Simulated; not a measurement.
Results of HSE06+SOC (plane waves, PAW) for ZrSiO4 (I4₁/amd, No. 141).

Settings: plane-wave cutoff 460 eV, 6×6×6 k mesh, Fermi–Dirac smearing 0.01 eV, PAW data made under PBE.

Cell (relaxed with PBEsol):

```yaml
crystal:
  lattice:
    - [-3.30818, 3.30818, 2.98849]
    - [3.30818, -3.30818, 2.98849]
    - [3.30818, 3.30818, -2.98849]
  atoms:
    - { symbol: Zr, position: [0.00000, 0.00000, 0.00000] }
    - { symbol: Zr, position: [0.75000, 0.25000, 0.50000] }
    - { symbol: Si, position: [0.50000, 0.50000, 0.00000] }
    - { symbol: Si, position: [0.25000, 0.75000, 0.50000] }
    - { symbol: O, position: [0.13462, 0.31900, 0.81562] }
    - { symbol: O, position: [0.06900, 0.75338, 0.68438] }
    - { symbol: O, position: [0.50338, 0.31900, 0.18438] }
    - { symbol: O, position: [0.06900, 0.38462, 0.31562] }
    - { symbol: O, position: [0.61538, 0.93100, 0.68438] }
    - { symbol: O, position: [0.68100, 0.86538, 0.18438] }
    - { symbol: O, position: [0.24662, 0.93100, 0.31562] }
    - { symbol: O, position: [0.68100, 0.49662, 0.81562] }
```

Question: Estimate the band gap and smallest direct gap on the k points sampled that the calculation returns.

Answer: 
* **band gap**: 6.53 eV (indirect)
* **smallest direct gap on the k points sampled**: 6.81 eV

Measured, for comparison: band gap 6 eV (temperature not stated, not corrected to a static lattice, experimental value as cited; as tabulated in Pruneda and Artacho (2005), arXiv:cond-mat/0410737). Computed (rounded) less measured: band gap +0.53 eV.

Note: cell and atoms aren't relaxed at this level (largest force component 0.32 eV/Å, pressure -1.0 GPa).

The computed numbers hold no vibrational or temperature effects.

The program is a quantum-chemistry and plane-wave code.
